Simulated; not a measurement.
**BAs, response to strain**

Take BAs in the zinc blende structure (space group F-43m, No. 216; a = 4.768 Å) as the base. Axes: x, y, z lie along the cube axes.

Strains are applied to the cell and any free atomic positions relax; under biaxial strain the out-of-plane vector relaxes too; under stress the whole cell relaxes.

Computed with PBEsol, PAW, 420 eV (no SOC).

Notes on the quantities. hole mass: degenerate bands, along [100]; energy relative to the base: free energy F.

```json
[
 {"case": "base", "band gap": "1.08 eV", "volume per atom": "13.55 Å³", "hole mass": "0.23 mₑ (at Γ)", "energy relative to the base": "0 meV/atom", "space group": "F-43m (No. 216)"},
 {"case": "biaxial strain −4.42 %, plane normal [111], relaxed out of plane", "band gap": "0.58 eV", "volume per atom": "12.52 Å³", "hole mass": "–", "energy relative to the base": "+68 meV/atom", "space group": "R3m (No. 160)"},
 {"case": "isotropic strain −2.06 %", "band gap": "1.02 eV", "volume per atom": "12.73 Å³", "hole mass": "0.22, 0.22, 0.25 mₑ (at Γ)", "energy relative to the base": "+24 meV/atom", "space group": "F-43m (No. 216)"},
 {"case": "uniaxial strain ε_xx = −2.53 %", "band gap": "0.67 eV", "volume per atom": "13.21 Å³", "hole mass": "0.24 mₑ along x, 0.21 mₑ across (at Γ)", "energy relative to the base": "+7.7 meV/atom", "space group": "I-4m2 (No. 119)"},
 {"case": "uniaxial stress, 8 GPa compression along x", "band gap": "0.45 eV", "volume per atom": "13.30 Å³", "hole mass": "0.24 mₑ along x, 0.20 mₑ across (at Γ)", "energy relative to the base": "+11 meV/atom", "space group": "I-4m2 (No. 119)"},
 {"case": "uniaxial stress, 5 GPa compression along x", "band gap": "0.70 eV", "volume per atom": "13.39 Å³", "hole mass": "0.23 mₑ along x, 0.21 mₑ across (at Γ)", "energy relative to the base": "+4.3 meV/atom", "space group": "I-4m2 (No. 119)"}
]
```

Effective masses come from finite differences of ±0.01 Å⁻¹. Stability under load was not tested beyond the relaxation.
